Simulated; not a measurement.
The reference is ZnO in the wurtzite structure (space group P6_3mc, No. 186; a = 3.279 Å, c = 5.294 Å). Axes: x lies along a and z along c of the hexagonal cell.

All numbers come from PBE (PAW, no SOC).

Modification: uniaxial strain ε_xx = +3.00 %, all other strain components held at zero; the atoms relax in the strained cell.

Question: Predict the stress tensor and what it implies for the stiffness.

Answer: Stress of the strained cell less that of the base (GPa, compression positive):
```
  -5.45    0.00    0.00
   0.00   -2.95    0.00
   0.00    0.00   -2.54
```

Then −Δσ_ii/ε with ε = 0.0300 gives secant stiffness values (nonlinear terms included at this strain): C11 ≈ 182 GPa, C12 ≈ 98 GPa and C13 ≈ 85 GPa.

As a check, the harmonic strain energy −½ V₀ Δσ:ε is 6.3 meV/atom; the computed energy rise is 6.4 meV/atom.

Stability against distortions was not tested.
